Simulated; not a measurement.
## Effect of Hf on a Zr site (arrangement B) on ZrN

The reference is a 16-atom supercell of ZrN in the rock salt structure (space group Fm-3m, No. 225; a = 4.552 Å) at its relaxed geometry.

Perturbation: a neutral Hf on a Zr site (arrangement B), atoms relaxed at fixed cell, starting from a slightly rattled geometry.

All numbers come from PBEsol, spin-orbit coupling left out. k-mesh 7×7×7 (Γ-centred); smearing 0.05 eV (Fermi–Dirac).

| quantity | base | changed | shift |
|---|---|---|---|
| largest displacement of a host atom from its site in the perfect cell | – | 0.03 Å | – |
| mean distance from the defect site to its nearest host atoms | 2.28 Å | 2.25 Å | -0.03 Å |

In so small a cell the defect repeats every few ångströms: this is an ordered compound, not a dilute defect. All final runs are without spin polarisation. An odd electron count without spin: ZrN. The defect cell is not spin-polarised.
